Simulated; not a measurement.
Most stable of the computed structures of the (113) surface of diamond against the chemical potentials. Δμ(H) counts from half an H2 molecule at 0 K. Candidates: 1 pair of surface atoms bonded, H on both atoms of one pair (paired C at depth 0.0 Å) alone [spin, 2.0 μB a cell]; 1 pair of surface atoms bonded, one H, on a paired C at depth 0.0 Å [spin, 1.0 μB a cell]; 1 pair of surface atoms bonded, one H, on a one-bond C at depth 0.3 Å [spin, 1.0 μB a cell]; 1 pair of surface atoms bonded, H on 3 of 4 dangling bonds, none on a one-bond C at depth 0.3 Å [spin, 1.0 μB a cell]; unpaired at the start, 1 C–C bond formed on relaxing, no caps [spin start, no net moment]; 1 pair of surface atoms bonded, H on all but both atoms of one pair (paired C at depth 0.0 Å) [spin start, no net moment]; 1 pair of surface atoms bonded, H on every dangling bond; 1 pair of surface atoms bonded, H on 3 of 4 dangling bonds, none on a paired C at depth 0.0 Å [spin, 1.0 μB a cell]; 1 pair of surface atoms bonded, no caps. Reservoirs: C: graphite. These are constructed structures in small cells; real faces may alloy, dewet or reconstruct in larger ones, and not all known structures of the face are among them. Slabs of about 12 Å with all that they carry, Fermi-Dirac smearing of 0.025 eV. Bottom of the slabs: built like the top, H on every dangling bond, free. Relaxed from the named starts with such symmetry as they have, on meshes of like density; energies extrapolated to zero smearing; no spin-orbit coupling, no U. Spin-polarised runs, if any, are marked in brackets, and their order is one that fits the cell; the others ran without spin.

Method: PBE (plane waves to 420 eV, PAW).

```tsv
Δμ(H) (eV)	lowest structure
-2.0	unpaired at the start, 1 C–C bond formed on relaxing, no caps
-1.5	___
-1.0	___
-0.5	1 pair of surface atoms bonded, H on every dangling bond
0.0	___
```

Q: Complete the blanks.

A: 
- -1.5, lowest structure: unpaired at the start, 1 C–C bond formed on relaxing, no caps
- -1.0, lowest structure: 1 pair of surface atoms bonded, H on every dangling bond
- 0.0, lowest structure: 1 pair of surface atoms bonded, H on every dangling bond
